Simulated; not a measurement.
**Band gap of LaTiO2N (P1, No. 1, 20 atoms in the cell; start mp-754453) at several levels of theory**

No measured value is used here.

```tsv
level (code)	value (eV)	cell (Å³/atom)
LDA	0.37	12.06
PBEsol	0.43	12.06
PBEsol+SOC	0.42 (direct)	12.06
r²SCAN	0.69	12.31
r²SCAN+SOC	0.65 (direct)	12.06
```

Computed values are for a static lattice. Spin–orbit coupling is included only where a level's name says +SOC; with heavier elements it mostly lowers gaps and can invert bands.  PBEsol+SOC, r²SCAN+SOC: the gap is read on the k mesh or supercell of the run alone and can be too large. Values are at the PBEsol cell; PBEsol at the level's own relaxed cell; r²SCAN at the level's own relaxed cell. Cutoffs and k meshes differ between the levels. The program's density-functional and Hartree–Fock values are scalar-relativistic unless marked +SOC, with PAW data made under PBE.

A start named mp-… is a Materials Project structure, which need not be a measured phase.

The program is an electronic-structure code.
